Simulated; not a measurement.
Response to strain in TiTe2

Base system: TiTe₂ in the CdI2 type structure (space group P-3m1, No. 164; a = 3.6188 Å, c = 6.2253 Å; layered, stacked along the Cartesian z axis; relaxed with 0.1 eV smearing). Axes: x lies along a and z along c of the hexagonal cell.

Strains are applied to the cell and any free atomic positions relax; under biaxial strain the out-of-plane vector relaxes too; under stress the whole cell relaxes.

Method: PBEsol-D3(BJ), PAW, 420 eV (no SOC).

Notes on the quantities. energy relative to the base: free energy F.

```tsv
case	energy relative to the base	volume per atom	space group
base	0 meV/atom	23.53 Å³	P-3m1 (No. 164)
biaxial strain +4.06 %, plane normal [001], relaxed out of plane	–	24.82 Å³	P-3m1 (No. 164)
isotropic strain +1.22 %	+5.1 meV/atom	24.41 Å³	P-3m1 (No. 164)
uniaxial strain ε_zz = −2.77 %	+6.1 meV/atom	22.88 Å³	P-3m1 (No. 164)
uniaxial strain ε_zz = −1.99 %	(withheld)	23.07 Å³	P-3m1 (No. 164)
uniaxial stress, 1 GPa compression along x	(withheld)	23.40 Å³	C2/m (No. 12)
uniaxial stress, 5 GPa compression along z	(withheld)	23.02 Å³	P-3m1 (No. 164)
```

**Question.** Complete the table.

**Answer.** 
- uniaxial strain ε_zz = −1.99 %, energy relative to the base: +3.0 meV/atom
- uniaxial stress, 1 GPa compression along x, energy relative to the base: +1.0 meV/atom
- uniaxial stress, 5 GPa compression along z, energy relative to the base: +18 meV/atom

Stability under load was not tested beyond the relaxation. All final runs are without spin polarisation.
